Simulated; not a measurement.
Relaxed 32-atom cells of In(As,Sb) in the zinc blende type, of low symmetry and near-random order, with the end members in the same type and cell. Left out are ordered and sheared cells and those that changed their type; one cell stands for each fraction.

The numbers are results of PBE (plane waves to 420 eV, PAW), not measurements. Spin–orbit coupling is left out; with elements this heavy it can move edges by tenths of an eV. The relaxations were loose: the end members kept their starting lattice constants, with pressures of up to 0.1 GPa left.

```
cell       fraction of Sb  volume (Å³/atom)
---------  --------------  ----------------
InAs                    0             29.65
In4As3Sb           0.2500             31.24
In8As5Sb3          0.3750             32.07
In2AsSb            0.5000             32.89
In8As3Sb5          0.6250             33.81
In4AsSb3           0.7500          withheld
InSb                    1             36.43
```

Problem. Fit y = y0 + (y1 − y0) x − b x (1 − x), with y0 and y1 the end rows to the rows shown by least squares, with x the second column and y the third, and predict the withheld row.

Solution. The fit gives b = 0.50, with a root-mean-square miss of 0.020 on the rows shown. At x = 0.7500 it predicts 34.64; the run gives 34.67, a miss of -0.03. The bowing is only rough, since the pressure left in the end members can shift their volumes by amounts comparable to the departure from a straight line.
